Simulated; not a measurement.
# Defect calculation: O interstitial in fcc Ag

Computed with PBE, PAW (plane waves to 420 eV). Details: 32-site cell; 6×6×6 shifted k-points; start: void with 6Ag nearest; finite-size errors of tenths of an eV; the relaxation kept the symmetry of the starting site.

Neighbours after relaxation, in Å: of the O atom: Ag 2.26, Ag 2.26, Ag 2.26, Ag 2.26, Ag 2.26, Ag 2.26.

Formation energies E_f are those of the neutral cell. Chemical conditions: impurity bounded by its compound with the host (Δμ(O) = -0.27 eV, bounded by Ag2O (Pn-3m); only phases computed here count, gases as isolated molecules at 0 K). Reference phases: O: O2 molecule in a box.

The name describes the start; the neighbours show where the atoms ended.

| charge | moment (μB) | point group | largest move off a lattice site (Å) | E_f, impurity bounded by its compound with the host (eV) |
|---|---|---|---|---|
| 0 | not spin-polarised | Oh | 0.19 | 0.82 |

Point groups are those of the whole cell at tolerances of 0.03 and 0.1 Å ("near" where only the looser one holds); none is given for unsettled states.

No other site or start that was run ended lower by more than 0.1 eV.
